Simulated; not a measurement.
Base system: CdS in the zinc blende structure (space group F-43m, No. 216).

```xyz
2
Lattice="0.0000 2.9633 2.9633 2.9633 0.0000 2.9633 2.9633 2.9633 0.0000" Properties=species:S:1:pos:R:3 pbc="T T T"
Cd     0.0000     0.0000     0.0000
S      1.4817     1.4817     1.4817
```

Cartesian axes are those of the cell as printed.

Level of theory: plane-wave PAW DFT at the PBE level (unnamed code 420 eV), no spin-orbit coupling.

Strains are applied to the cell and any free atomic positions relax; under biaxial strain the out-of-plane vector relaxes too.

One change was made to it. Results:

```tsv
quantity	base	after
band gap	1.04 eV	0.93 eV
shortest interatomic distance	2.566 Å	2.577 Å
valence-band top at Γ (three highest levels, from the VBM)	0.00, 0.00, 0.00 eV	0.00, -0.13, -0.13 eV
```

Problem. Which change produced these results?
(A) biaxial strain +2.00 %, plane normal [001], relaxed out of plane
(B) biaxial strain +1.00 %, plane normal [001], relaxed out of plane
(C) biaxial strain +0.50 %, plane normal [001], relaxed out of plane
(D) biaxial strain −2.00 %, plane normal [001], relaxed out of plane
(E) biaxial strain −1.50 %, plane normal [001], relaxed out of plane

Solution. A, biaxial strain +2.00 %, plane normal [001], relaxed out of plane. For comparison, the band gap in the other runs: biaxial strain −1.50 %, plane normal [001], relaxed out of plane gives 1.02 eV; biaxial strain +0.50 %, plane normal [001], relaxed out of plane gives 1.01 eV; biaxial strain +1.00 %, plane normal [001], relaxed out of plane gives 0.98 eV; biaxial strain −2.00 %, plane normal [001], relaxed out of plane gives 1.02 eV.

No phonon test of stability was made.
